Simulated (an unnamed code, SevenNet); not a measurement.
For 1T (CdI2-type) MgCl₂, the machine-learned potential SevenNet-0 (trained on PBE and PBE+U data) gives:

- lattice parameter a = 3.682 Å
- c axis length = 7.352 Å

Problem. What does PBE-D4 (unnamed code, PAW) give for the same quantities?

Solution. 
- lattice constant a: 3.632 Å (drops by 1.4 %)
- lattice parameter c: 5.921 Å (drops by 19 %)

Changes are worked out from the printed values.

Unless a cell is named, each level is at its own relaxed cell (SevenNet-0 28.78, PBE-D4 22.55 Å³/atom).

Caveats: the cell moved over 20 % in volume from its start (SevenNet-0). The unnamed code's density-functional and Hartree–Fock values are scalar-relativistic unless marked +SOC, with PAW data made under PBE.
